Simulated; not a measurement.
Base system: C in the diamond structure (space group Fd-3m, No. 227; a = 3.572 Å). Axes: x, y, z lie along the cube axes.

(Cell as relaxed with PBE.)

Levels (PAW, earlier PAW set): PBE (420 eV, no spin-orbit coupling); r2SCAN (500 eV, no SOC).

Each level relaxes its own structure.

```csv
base,PBE,r2SCAN
volume per atom,5.70 Å³,5.64 Å³
lattice parameter a,6.749 bohr,6.728 bohr
band gap,4.13 eV,4.36 eV
```

Now apply this change: compressive biaxial strain of 3.00 % in the plane normal to [110], as in epitaxy on a mismatched substrate; the out-of-plane cell vector and the atoms relax.

```json
[
 {"quantity": "ratio −ε⊥/ε∥", "PBE": "0.16", "r2SCAN": "[?]"},
 {"quantity": "valence-band top at Γ (three highest levels, from the VBM)", "PBE": "0.00, -0.16, -0.32 eV", "r2SCAN": "[?]"},
 {"quantity": "valley order (the lowest conduction-band minima on the path, energy above the VBM, named in the base's zone)", "PBE": "a point along [001], about 1.5 Å⁻¹ from Γ 3.66 eV; a point along [100], about 1.3 Å⁻¹ from Γ 4.25 eV", "r2SCAN": "[?]"},
 {"quantity": "mean in-plane stress (compression positive)", "PBE": "+41.0 GPa", "r2SCAN": "[?]"},
 {"quantity": "energy relative to the base (free energy F)", "PBE": "+41 meV/atom", "r2SCAN": "[?]"}
]
```

Question: What does r2SCAN give?

Answer: 
- ratio −ε⊥/ε∥, r2SCAN: 0.15
- valence-band top at Γ (three highest levels, from the VBM), r2SCAN: 0.00, -0.18, -0.32 eV
- valley order (the lowest conduction-band minima on the path, energy above the VBM, named in the base's zone), r2SCAN: a point along [001], about 1.3 Å⁻¹ from Γ 3.88 eV; a point along [100], about 1.3 Å⁻¹ from Γ 4.50 eV
- mean in-plane stress (compression positive), r2SCAN: +42.9 GPa
- energy relative to the base (free energy F), r2SCAN: +43 meV/atom

Both order the valleys alike; PBE's in-plane stress lies 1.9 GPa below r2SCAN's; PBE's energy relative to the base lies 1.5 meV/atom below r2SCAN's. Neither level is exact; r2SCAN is the comparison here, not a measurement.

Whether these cells are dynamically stable was not tested.
